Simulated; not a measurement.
Several settings converged on AlSb (R3m, 2 atoms in the cell)

```
CELL_PARAMETERS angstrom
      0.00000     3.06079     3.06079
      3.06079     0.00000     3.06079
      3.06079     3.06079     0.00000
ATOMIC_POSITIONS crystal
  Al 0.00472 0.00472 0.00472
  Sb 0.25000 0.25000 0.25000
```

Base method: PBE (plane waves, PAW).

Base settings: basis.ecutwfc = 420 eV; kpoints.mp_grid.grid = 7 7 7; hamiltonian.xc = pbe; hamiltonian.pseudopotentials = {kind: paw} (the program's default PAW files); scf.occupations.method = fermi_dirac; scf.occupations.width = 0.01 eV.

The count of work is k-points × plane waves × bands × iterations; it is no time. 

**The cutoff for other potential files**

Level: DFT, PBE, plane waves, harder PAW files (source: dft).

In this ladder: hamiltonian.pseudopotentials = {kind: paw, source: dft}.

The second cell is the first with its lattice scaled by 0.98.

The mesh stays at the base's, so the ladder's end is converged at best in this setting alone.

The first pressure column holds the program's estimate of the finite-basis (Pulay) stress, which hides part of the cutoff error; the other is without it.

Only quantities that move along the ladder and can be compared are tabulated.

```tsv
basis.ecutwfc	free energy less the last step's (meV/atom)	energy of the compressed cell less the first (meV/atom)	pressure (GPa)	pressure without the Pulay estimate (GPa)	count of work / last
405 eV	1871.74	45.74	2.54	-53.28	0.11
495 eV	300.10	48.41	2.74	-8.99	0.15
630 eV	12.29	50.42	2.80	2.02	0.21
765 eV	0.33	50.73	2.82	2.81	0.28
900 eV	0.22	50.72	2.82	2.81	0.36
1080 eV	0.13	50.72	2.82	2.82	0.47
1350 eV	0.06	50.71	2.82	2.81	0.65
1800 eV	0.00	50.71	2.82	2.81	1.0
```

Coarsest basis.ecutwfc that holds the energy of the compressed cell less the first within 0.2 meV/atom of the last step, with all finer ones: 765 eV, at 0.28 of the last step's count of work; the step before is off by 0.29 meV/atom.

Coarsest basis.ecutwfc that holds the pressure without the Pulay estimate within 0.2 GPa of the last step, with all finer ones: 765 eV, at 0.28 of the last step's count of work; the step before is off by 0.79 GPa.

Coarsest basis.ecutwfc that holds the free energy within 2 meV/atom of the last step, with all finer ones: 765 eV, at 0.28 of the last step's count of work; the step before is off by 12 meV/atom.

The energy difference between the two cells stays within 1 meV/atom of the last step's from 630 eV on, the total only from 765 eV on: much of the error is common to both cells and cancels.

At the lowest cutoff the pressure without the Pulay estimate lies 56.1 GPa under the last step's, the usual sign of Pulay stress in an incomplete plane-wave basis.

**The cutoff for other potential files**

Level: DFT, PBE, plane waves, norm-conserving files (source: dft).

In this ladder: hamiltonian.pseudopotentials = {kind: nc, source: dft}.

The second cell is the first with its lattice scaled by 0.98.

The mesh stays at the base's, so the ladder's end is converged at best in this setting alone.

The first pressure column holds the program's estimate of the finite-basis (Pulay) stress, which hides part of the cutoff error; the other is without it.

Only quantities that move along the ladder and can be compared are tabulated.

| basis.ecutwfc | free energy less the last step's (meV/atom) | energy of the compressed cell less the first (meV/atom) | pressure (GPa) | pressure without the Pulay estimate (GPa) | largest difference of a force vector from the last step's (eV/Å) | count of work / last |
|---|---|---|---|---|---|---|
| 490 eV | 29689.60 | 82.48 | 0.73 | -532.96 | 0.036 | 0.12 |
| 600 eV | 8617.28 | 48.83 | 1.85 | -241.74 | 0.011 | 0.14 |
| 760 eV | 809.99 | 47.12 | 2.68 | -36.52 | 0.001 | 0.21 |
| 925 eV | 27.39 | 50.78 | 2.82 | 0.48 | 0.000 | 0.28 |
| 1090 eV | 0.27 | 50.90 | 2.83 | 2.82 | 0.000 | 0.35 |
| 1305 eV | 0.17 | 50.89 | 2.83 | 2.83 | 0.000 | 0.46 |
| 1635 eV | 0.09 | 50.88 | 2.83 | 2.83 | 0.000 | 0.65 |
| 2175 eV | 0.00 | 50.87 | 2.83 | 2.83 | 0.000 | 1.0 |

Coarsest basis.ecutwfc that holds the pressure within 0.5 GPa of the last step, with all finer ones: 760 eV, at 0.21 of the last step's count of work; the step before is off by 0.98 GPa.

Coarsest basis.ecutwfc that holds the energy of the compressed cell less the first within 0.2 meV/atom of the last step, with all finer ones: 925 eV, at 0.28 of the last step's count of work; the step before is off by 3.8 meV/atom.

Coarsest basis.ecutwfc that holds the free energy within 5 meV/atom of the last step, with all finer ones: 1090 eV, at 0.35 of the last step's count of work; the step before is off by 27 meV/atom.

The energy difference between the two cells stays within 1 meV/atom of the last step's from 925 eV on, the total only from 1090 eV on: much of the error is common to both cells and cancels.

At the lowest cutoff the pressure without the Pulay estimate lies 536 GPa under the last step's, the usual sign of Pulay stress in an incomplete plane-wave basis.

**The relaxed cell against the cutoff**

On AlSb (F-43m, 2 atoms in the cell): atoms on their sites.

In this ladder: relax = cell and atoms.

The mesh stays at the base's, so the ladder's end is converged at best in this setting alone.

Only quantities that move along the ladder and can be compared are tabulated.

| basis.ecutwfc | relaxed volume (Å³/atom) | relaxation steps |
|---|---|---|
| 210 eV | 30.447 | 68 |
| 250 eV | 30.259 | 21 |
| 295 eV | 30.340 | 12 |
| 355 eV | 30.146 | 7 |
| 420 eV | 30.145 | 5 |
| 505 eV | 30.147 | 5 |
| 630 eV | 30.148 | 5 |
| 840 eV | 30.148 | 5 |

Coarsest basis.ecutwfc that holds the relaxed volume within 0.03 Å³/atom of the last step, with all finer ones: 355 eV; the step before is off by 0.19 Å³/atom.

At the lowest cutoff the cell relaxes to a volume 1.0 % larger than at the highest. The program relaxes on a stress corrected for the finite basis.

On the base run: the starting cell has typed, rounded lattice constants, without a prior relaxation at this level. Its lattice was rescaled by up to half a per cent. One atom was moved a little off its site on purpose.

Keys are those of the program.
